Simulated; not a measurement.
## SnO2 under a change: biaxial strain +2.96 %, plane normal [001], relaxed out of plane

Take SnO2 in the rutile structure (space group P4_2/mnm, No. 136; a = 4.8276 Å, c = 3.2379 Å) as the base. Axes: x, y, z lie along a, b, c of the conventional cell.

Now apply this change: biaxial strain +2.96 %, plane normal [001], relaxed out of plane (Cartesian); in-plane vectors clamped, the third vector and the atoms free.

Computed with PBE/PAW, scalar-relativistic without spin-orbit coupling, earlier PAW set. Settings: 7×7×10 k-points, 0.05 eV Fermi–Dirac smearing.

- Space group = P4_2/mnm (No. 136) (base P4_2/mnm (No. 136))
- Shortest interatomic distance = 208.7 pm (base 208.9 pm)
- Pressure (mean of the normal stresses, compression positive) = -45.0 kbar (base 0.1 kbar)
- Band gap = 0.50 eV (base 0.68 eV)
- Gap character = direct at Γ (base direct at Γ)
- Electron mass (principal values) = 0.16, 0.17, 0.17 mₑ (at Γ) (base 0.16, 0.17, 0.17 mₑ (at Γ))
- Hole mass (principal values) = 1.3, 1.3, 2.3 mₑ (at Γ)
- Valence-band top at Γ (three highest levels, from the VBM) = 0.00, -0.75, -0.75 eV (base 0.00, -0.73, -0.73 eV)
- Out-of-plane strain = -1.77 %
- Ratio −ε⊥/ε∥ = 0.60
- Mean in-plane stress (compression positive) = -6.7 GPa

Final structure (turned so that z lies along the plane normal):

```yaml
crystal:
  lattice:
    - [4.97046, 0.00000, 0.00000]
    - [0.00000, 4.97046, 0.00000]
    - [0.00000, 0.00000, 3.18073]
  atoms:
    - { symbol: Sn, position: [0.00000, 0.00000, 0.00000] }
    - { symbol: Sn, position: [0.50000, 0.50000, 0.50000] }
    - { symbol: O, position: [0.30770, 0.30770, 0.00000] }
    - { symbol: O, position: [0.80770, 0.19230, 0.50000] }
    - { symbol: O, position: [0.19230, 0.80770, 0.50000] }
    - { symbol: O, position: [0.69230, 0.69230, 0.00000] }
```

Effective masses come from finite differences of ±0.01 Å⁻¹. No phonon test of stability was made.
